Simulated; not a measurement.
The reference is MgB$_{2}$ (space group P6/mmm, No. 191; a = 3.074 Å, c = 3.528 Å).

(Cell as relaxed with PBE.)

Levels (PAW): PBE (420 eV, no spin-orbit coupling); PBEsol (420 eV, no SOC).

Each level relaxes its own structure.

```csv
base,PBE,PBEsol
volume per atom,9.62 Å³,9.48 Å³
lattice parameter a,3.074 Å,3.063 Å
band gap,zero,zero
```

Now apply this change: every Mg is replaced by Al; the structure is relaxed again.

```
quantity                 PBE   PBEsol
-------------------  -------  -------
lattice parameter a  3.008 Å  2.998 Å
c/a ratio              1.094    1.089
```

PBE's lattice parameter a lies 0.010 Å above PBEsol's (0.3 %); PBE's c/a ratio lies 0.005 above PBEsol's. Neither level is exact; PBEsol is the comparison here, not a measurement.

Stability against distortions was not tested. The final runs are not spin-polarised. An odd electron count without spin: AlB2.
